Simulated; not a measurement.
**LaAlO3: response to strain**

The parent structure is LaAlO$_{3}$ (space group R-3c, No. 167; a = 5.368 Å, c = 13.110 Å (hexagonal axes)). Axes: x lies along a and z along c of the hexagonal cell.

Strains are applied to the cell and any free atomic positions relax; under stress the whole cell relaxes.

The values are results of r2SCAN (plane waves to 500 eV, PAW, scalar-relativistic without spin-orbit coupling), not measurements.

Notes on the quantities. energy relative to the base: free energy F.

| change | largest internal atomic displacement | band gap | energy relative to the base |
|---|---|---|---|
| base | – | 4.39 eV | 0 meV/atom |
| isotropic strain −2.66 % | 0.102 Å | 4.23 eV | +47 meV/atom |
| tensor shear ε_xz = −1.39 % | 0.260 Å | 4.03 eV | +2.6 meV/atom |
| uniaxial stress, 5 GPa compression along z | – | 4.39 eV | +2.1 meV/atom |
| tensor shear ε_xz = +2.54 % | 0.259 Å | 3.87 eV | +9.4 meV/atom |

Stability under load was not tested beyond the relaxation.

The program is a code for electronic structure.
